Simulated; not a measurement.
Step 3 of the relaxation of N on the O site in monoclinic ZrO2, charge 0: positions (Å) and forces (eV/Å). The numbers are results of PBE, PAW (plane waves to 420 eV), not measurements. 2×2×2 shifted k-points, spin-polarised from a moment of 1 μB. The relaxation began from the geometry relaxed at the charge before, with small random moves.

```
96
Lattice="10.3787 0.0000 -0.0063 0.0000 10.4835 0.0000 -1.8006 0.0000 10.6059" Properties=species:S:1:pos:R:3:forces:R:3 pbc="T T T"
Zr     1.2379     0.2212     1.1061    0.0757    0.0711    0.0445
Zr     0.8083     2.3709     3.7670    0.0148   -0.0380    0.0245
Zr     3.4987     2.8466     1.5313   -0.0450    0.0546    0.1244
Zr     3.0478     5.0248     4.1445   -0.0836   -0.0423   -0.0956
O     -0.4271     0.9016     4.5091    0.0048   -0.0188   -0.0373
O      0.0311     1.7122     1.8367   -0.0234    0.0201    0.0847
N      1.4826     3.9296     5.1733   -0.0813    0.1890   -0.0980
O      1.9009     3.9685     2.5184    0.0676    0.1111   -0.1391
O      2.3875     1.2759     2.7829   -0.0131   -0.0207   -0.0008
O      2.8244     1.3416     0.1320   -0.0043   -0.0213   -0.0716
O      4.2850     3.5503     3.4219    0.0270   -0.0181    0.0045
O      4.7227     4.3227     0.7885    0.0347    0.0467   -0.0330
Zr     0.3350     0.2098     6.4171    0.0216    0.1509   -0.0114
Zr    -0.1154     2.3866     9.0735    0.0151    0.0320    0.0693
Zr     2.5713     2.8219     6.8581    0.2003   -0.2161    0.1403
Zr     2.1463     5.0115     9.4994    0.0395   -0.0429    0.0096
O     -1.3292     0.8977     9.8033    0.0208    0.0280   -0.0340
O     -0.8686     1.7197     7.1558   -0.0529    0.0016    0.0084
O      0.5572     3.8927    10.4925    0.0148   -0.0131   -0.1031
O      1.0189     3.9635     7.8599   -0.0652    0.0500   -0.0365
O      1.4686     1.2699     8.0865    0.0307   -0.0033    0.0562
O      1.9386     1.3105     5.4490   -0.0055    0.0701   -0.1074
O      3.3753     3.5354     8.7409   -0.0019   -0.0287    0.0150
O      3.7905     4.3081     6.0752   -0.1654   -0.0647    0.0468
Zr     1.2388     5.4843     1.1026   -0.0576   -0.1784    0.0584
Zr     0.7857     7.6354     3.7620    0.0293   -0.0159    0.0737
Zr     3.4940     8.0927     1.5331    0.0509    0.0168   -0.0251
Zr     3.0497    10.2511     4.1886   -0.0012    0.0414    0.0121
O     -0.4095     6.1383     4.5038    0.0168    0.0539    0.0210
O      0.0128     6.9563     1.8514   -0.0137    0.0336   -0.0208
O      1.4541     9.1393     5.1715    0.0086    0.0460   -0.0009
O      1.9156     9.2212     2.5213   -0.0109   -0.0991   -0.0073
O      2.3608     6.5352     2.7493    0.1198   -0.0576    0.0897
O      2.8302     6.5832     0.1184   -0.0010    0.0493    0.0012
O      4.2712     8.7750     3.4359   -0.0297    0.0076    0.0048
O      4.7215     9.5733     0.7927   -0.0275   -0.0289   -0.0067
Zr     0.3749     5.4649     6.4233   -0.0233    0.0287   -0.0780
Zr    -0.1106     7.6297     9.0562   -0.0320    0.0401    0.0395
Zr     2.5951     8.0936     6.8358    0.0220    0.0003   -0.0708
Zr     2.1469    10.2482     9.4960    0.0513    0.0637   -0.0258
O     -1.3306     6.1496     9.8026    0.0111    0.0283   -0.0078
O     -0.8797     6.9743     7.1589    0.0875   -0.0344   -0.0112
O      0.5648     9.1325    10.4767   -0.0255   -0.0221   -0.0160
O      1.0147     9.2124     7.8248   -0.0172   -0.0931    0.0370
O      1.4853     6.5205     8.0841   -0.0487   -0.0381   -0.0585
O      1.9446     6.6156     5.4224   -0.0118    0.1534    0.0196
O      3.3704     8.7757     8.7481   -0.0152   -0.0040    0.0086
O      3.8217     9.5681     6.0921    0.0166   -0.0278   -0.0113
Zr     6.4330     0.2327     1.1089   -0.0364    0.0591   -0.0007
Zr     5.9867     2.3938     3.7630   -0.1144    0.0457   -0.0939
Zr     8.6948     2.8520     1.5311    0.0271    0.0414    0.0491
Zr     8.2320     5.0193     4.1811    0.1834   -0.0772    0.0815
O      4.7606     0.9187     4.5049    0.0090   -0.0398    0.0207
O      5.2098     1.7101     1.8540    0.0844   -0.0659   -0.0106
O      6.6506     3.9036     5.1638    0.0053   -0.0434    0.0517
O      7.1146     3.9684     2.5221    0.0018   -0.0204   -0.0453
O      7.5710     1.2829     2.7749   -0.0072   -0.0534    0.0221
O      8.0193     1.3464     0.1271   -0.0101    0.0004   -0.0448
O      9.4718     3.5336     3.4511    0.0272   -0.0507    0.0018
O      9.9032     4.3384     0.7900   -0.0148    0.0141   -0.0183
Zr     5.5353     0.2287     6.4112   -0.0591    0.0284   -0.0262
Zr     5.0826     2.3900     9.0605   -0.0073    0.0328    0.0222
Zr     7.8009     2.8555     6.8306   -0.0391    0.0614    0.0163
Zr     7.3293     5.0121     9.4840    0.0048   -0.0207    0.0358
O      3.8577     0.9155     9.8078    0.0046   -0.0195    0.0246
O      4.3073     1.6996     7.1613   -0.0208    0.0276    0.0071
O      5.7521     3.8964    10.4731   -0.0061   -0.0114   -0.0261
O      6.1947     3.9654     7.8134    0.0141   -0.0082   -0.0253
O      6.6645     1.2717     8.0762    0.0286    0.0309   -0.0258
O      7.1177     1.3507     5.4226    0.0296    0.0025    0.0575
O      8.5475     3.5246     8.7586   -0.0162   -0.0321   -0.0953
O      9.0108     4.3485     6.1041   -0.0752   -0.0733    0.0472
Zr     6.4357     5.4720     1.1101   -0.0220   -0.0579    0.0213
Zr     5.9772     7.6401     3.7626    0.1596   -0.0395   -0.0412
Zr     8.6843     8.0979     1.5283    0.0027   -0.0639    0.0370
Zr     8.2322    10.2578     4.1819    0.0515    0.0036   -0.0011
O      4.7760     6.1777     4.5231   -0.1280   -0.1151    0.0100
O      5.2136     6.9478     1.8539   -0.0597    0.0291    0.0202
O      6.6502     9.1388     5.1666    0.0075   -0.0015    0.0127
O      7.1049     9.2142     2.5123   -0.0176    0.0006    0.0321
O      7.5729     6.5102     2.7811   -0.0800    0.1445   -0.0489
O      8.0137     6.5901     0.1268    0.0182    0.0040   -0.0477
O      9.4516     8.7693     3.4437   -0.0293    0.0315    0.0112
O      9.9022     9.5770     0.7876   -0.0298   -0.0432    0.0190
Zr     5.5258     5.4776     6.4058    0.0489    0.0054    0.0403
Zr     5.0782     7.6346     9.0632   -0.0353   -0.0499    0.0178
Zr     7.7902     8.0884     6.8423   -0.0288   -0.0147   -0.0525
Zr     7.3265    10.2536     9.4810    0.0265    0.0181    0.0414
O      3.8613     6.1494     9.8121    0.0295    0.0439   -0.0134
O      4.3015     6.9386     7.1636    0.0241    0.0103    0.0004
O      5.7471     9.1383    10.4687    0.0062    0.0117    0.0144
O      6.1930     9.2091     7.8222    0.0338   -0.0375   -0.0166
O      6.6613     6.5140     8.0732   -0.0083    0.0146    0.0215
O      7.1296     6.5795     5.4327   -0.0631    0.0674    0.0259
O      8.5504     8.7748     8.7493    0.0117   -0.0249   -0.0007
O      8.9982     9.5804     6.0968   -0.0561   -0.0257   -0.0143
```

The cell's energy here lies 0.049 eV above the relaxed end, reached after 11 steps.
